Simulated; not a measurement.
We consider NiAs-type CoSb, described by PBE (PAW).

Output (set-up and result lines):

```
WARN the atoms were moved onto the symmetric positions of the space group found under crystal.symmetry.tolerance 1.0e-5 (fractional …
Crystal: 4 atoms, lattice volume = 68.127 Å³
Basis set: ecut = 520 eV, 1849 PW (Γ), exchange–correlation on 60×60×80 points (8 copies of the dense FFT grid, shifted against one another)
Bands: 39, of which v1, the nominal top of the filled ones, is band 32 counted from 1 (31 counted from 0)
Symmetry: 24 space group operations
Space group: P63/mmc (ITA 194), of the structure as read, at distance tolerance 4.1e-5 Å
k-points: 259 of 3888
Functional: x = pbe(κ = 0.804, μ = 0.2195149727645171), c = pbe(β = 0.06672455060314922)
SCF iter   1: F=—  HF=-23221.841090 eV  |F-HF|=—  |Δ(HF+E_count)|=         —  Δρ=4.63e-3  dr2=9.92e-3
SCF iter   2: F=—  HF=-23221.840498 eV  |F-HF|=—  |Δ(HF+E_count)|=   5.91e-4  Δρ=1.85e-3  dr2=1.85e-3
  ...
SCF iter   8: F=—  HF=-23221.840427 eV  |F-HF|=—  |Δ(HF+E_count)|=  4.40e-10  Δρ=1.98e-6  dr2=4.02e-9
SCF iter   9: F=-23221.840427 eV  HF=-23221.840427 eV  |F-HF|=2.91e-11  |Δ(HF+E_count)|=  5.86e-10  Δρ=4.65e-7  dr2=1.92e-10
SCF 1 converged in 9 iterations: F = -23221.840427 eV  dr2 = 1.92e-10
SCF converged after 9 iterations
Free energy (F): -23221.840427 eV
Internal energy: -23221.818097 eV  (E = F + TS)
E sigma→0 (E₀):  -23221.829262 eV
Fermi energy:    15.230454 eV
--- Forces (eV/Å), atoms counted from 1 ---
  atom   1  Co    -0.00000000     0.00000000     0.00000000
  atom   2  Co     0.00000000    -0.00000000    -0.00000000
  atom   3  Sb     0.00000000     0.00000000     0.00000000
  atom   4  Sb     0.00000000    -0.00000000     0.00000000
--- Stress (GPa, compression-positive) ---
       -1.141565       0.000000       0.000000
       -0.000000      -1.141565       0.000000
        0.000000       0.000000       0.097634
  P = ⅓ Tr σ = -0.7285 GPa (-7.285 kbar)
```

Question: Write an input file that could have produced this run (the log leaves some choices open).

Answer: One answer among several that fit: 
Input:
```yaml
crystal:
  lattice:
    - [-1.95, -3.377499, 0.0]
    - [-1.95, 3.377499, 0.0]
    - [0.0, 0.0, -5.172]
  atoms:
    - { symbol: Co, position: [0.0, 0.0, 0.5] }
    - { symbol: Co, position: [0.0, 0.0, 0.0] }
    - { symbol: Sb, position: [0.333333, 0.666666, 0.25] }
    - { symbol: Sb, position: [0.666667, 0.333334, 0.75] }
basis:
  ecutwfc: 520
  ecutrho_ratio: 4
  xc_grid: 2
kpoints:
  mp_grid: { grid: [18, 18, 12] }
hamiltonian:
  xc: pbe
  dispersion: none
  pseudopotentials: { kind: paw }
scf:
  occupations: { method: fermi_dirac, width: 0.05 }
  convergence: { dr2_threshold: 0.0000000004 }
output:
  forces: true
  stress: true
  eigenvalues: true
```

Note: cell and atoms aren't relaxed at this level (pressure -0.7 GPa).
